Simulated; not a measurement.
Input:

```yaml
crystal:
  lattice:
    - [-0.04603, 2.22066, 2.22066]
    - [2.22066, -0.04603, 2.22066]
    - [2.22066, 2.22066, -0.04603]
  atoms:
    - { symbol: B, position: [0.99890, 0.99890, 0.99890] }
    - { symbol: P, position: [0.25110, 0.25110, 0.25110] }
```

Calculation: PBE with spin-orbit coupling, rigid bands (plane waves, PAW). Condition of this run: uniaxial stress along [111] of 12 GPa (compression positive) (the target of the relaxation). How the cell was made: cell and atoms relaxed with PBEsol, then loaded as said.

Q: What conductivity effective mass (n e² τ/σxx, with x along a cubic axis) do dilute holes have at 300 K?

A: 0.34 mₑ, the same from σyy and σzz. The tensor also has off-diagonal elements: under this stress holes are lighter along [111] than across it.

Q: Predict the electron conductivity mass at 300 K, again from σxx.

A: 0.35 mₑ, the same from σyy and σzz. Electrons are heavier along [111] than across it.

Q: And the band gap?

A: 0.94 eV at this level; semilocal functionals usually fall short of the measured gap.

Rigid bands, one relaxation time for all states, no polarons. Geometry: cell and atoms relaxed with PBEsol.
